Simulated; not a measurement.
A structure of (MgO)6/(NbN)6 rock salt (001) superlattice on MgO (NbN held in this type, which need not be the stable form) off equilibrium:

```yaml
crystal:
  lattice:
    - [3.00776, 0.00000, 0.00000]
    - [0.00000, 3.00776, 0.00000]
    - [0.00000, 0.00000, 26.44043]
  atoms:
    - { symbol: Mg, position: [0.00000, 0.00000, 0.00000] }
    - { symbol: O, position: [0.50000, 0.50000, 0.00000] }
    - { symbol: Mg, position: [0.50000, 0.50000, 0.08044] }
    - { symbol: O, position: [0.00000, 0.00000, 0.08044] }
    - { symbol: Mg, position: [0.00000, 0.00000, 0.16088] }
    - { symbol: O, position: [0.50000, 0.50000, 0.16088] }
    - { symbol: Mg, position: [0.50000, 0.50000, 0.24131] }
    - { symbol: O, position: [0.00000, 0.00000, 0.24131] }
    - { symbol: Mg, position: [0.00000, 0.00000, 0.32175] }
    - { symbol: O, position: [0.50000, 0.50000, 0.32175] }
    - { symbol: Mg, position: [0.50000, 0.50000, 0.40219] }
    - { symbol: O, position: [0.00000, 0.00000, 0.40219] }
    - { symbol: Nb, position: [0.00000, 0.00000, 0.48552] }
    - { symbol: N, position: [0.50000, 0.50000, 0.48552] }
    - { symbol: Nb, position: [0.50000, 0.50000, 0.57175] }
    - { symbol: N, position: [0.00000, 0.00000, 0.57175] }
    - { symbol: Nb, position: [0.00000, 0.00000, 0.65798] }
    - { symbol: N, position: [0.50000, 0.50000, 0.65798] }
    - { symbol: Nb, position: [0.50000, 0.50000, 0.74421] }
    - { symbol: N, position: [0.00000, 0.00000, 0.74421] }
    - { symbol: Nb, position: [0.00000, 0.00000, 0.83044] }
    - { symbol: N, position: [0.50000, 0.50000, 0.83044] }
    - { symbol: Nb, position: [0.50000, 0.50000, 0.91667] }
    - { symbol: N, position: [0.00000, 0.00000, 0.91667] }
```

These are PBE (plane waves to 420 eV, PAW) values and carry that method's errors. Scalar-relativistic, without spin–orbit coupling; the runs are not spin-polarised. Its k-point mesh 12×12×2, Fermi–Dirac width 0.05 eV.

Q: What forces act on the atoms (eV/Å, in the order given), and what is the pressure?

A: 
| atom | Fx | Fy | Fz |
|---|---|---|---|
| Mg1 | 0.000 | 0.000 | -0.093 |
| O2 | 0.000 | 0.000 | 0.936 |
| Mg3 | 0.000 | 0.000 | 0.097 |
| O4 | 0.000 | 0.000 | -0.061 |
| Mg5 | 0.000 | 0.000 | 0.028 |
| O6 | 0.000 | 0.000 | -0.021 |
| Mg7 | 0.000 | 0.000 | -0.028 |
| O8 | 0.000 | 0.000 | 0.021 |
| Mg9 | 0.000 | 0.000 | -0.097 |
| O10 | 0.000 | 0.000 | 0.061 |
| Mg11 | 0.000 | 0.000 | 0.093 |
| O12 | 0.000 | 0.000 | -0.936 |
| Nb13 | 0.000 | 0.000 | 2.939 |
| N14 | 0.000 | 0.000 | -1.251 |
| Nb15 | 0.000 | 0.000 | -0.622 |
| N16 | 0.000 | 0.000 | 0.165 |
| Nb17 | 0.000 | 0.000 | 0.057 |
| N18 | 0.000 | 0.000 | -0.002 |
| Nb19 | 0.000 | 0.000 | -0.057 |
| N20 | 0.000 | 0.000 | 0.002 |
| Nb21 | 0.000 | 0.000 | 0.622 |
| N22 | 0.000 | 0.000 | -0.165 |
| Nb23 | 0.000 | 0.000 | -2.939 |
| N24 | 0.000 | 0.000 | 1.251 |

Pressure: 10.89 GPa.
